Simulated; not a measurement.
Band structure of As (P-1, 2 atoms in the cell).

```
CELL_PARAMETERS angstrom
      1.87741     1.08392     3.70434
     -1.87741     1.08392     3.70434
      0.00000    -2.16785     3.70434
ATOMIC_POSITIONS crystal
  As 0.21578 0.22546 0.22706
  As 0.78422 0.77454 0.77294
```

Method: PBE (plane waves, PAW).

Settings: basis.ecutwfc = 30.9 Ry; kpoints.mp_grid.grid = 7 7 7; hamiltonian.xc = pbe; hamiltonian.pseudopotentials = {kind: paw} (the program's default PAW files); scf.occupations.method = fermi_dirac; scf.occupations.width = 0.0073 Ry; kpoints.band_path.path = [[0.0, 0.0, 0.0], [0.5, 0.0, 0.0], [0.5, 0.22374676, -0.22374676]]; kpoints.band_path.npoints = 8.

The starting cell comes from a database of computed structures (which also holds hypothetical and non-ambient phases and stackings), without a prior relaxation at this level. Its atoms were displaced at random from the sites of space group no. 166.

Levels in eV from the Fermi level, bands 12 to 18:
| point | 12 | 13 | 14 | 15 | 16 | 17 | 18 |
|---|---|---|---|---|---|---|---|
| Γ | -6.20 | -2.58 | -2.11 | -1.84 | 1.21 | 2.48 | 2.85 |
| L | -10.71 | -3.15 | -3.13 | -0.54 | -0.39 | 0.38 | 1.85 |
| B1 | -10.74 | -5.74 | -4.99 | -1.64 | 1.28 | 5.05 | 5.43 |

Bands cross the Fermi level along this path, so the cell is metallic at this level.

Keys are those of the program.
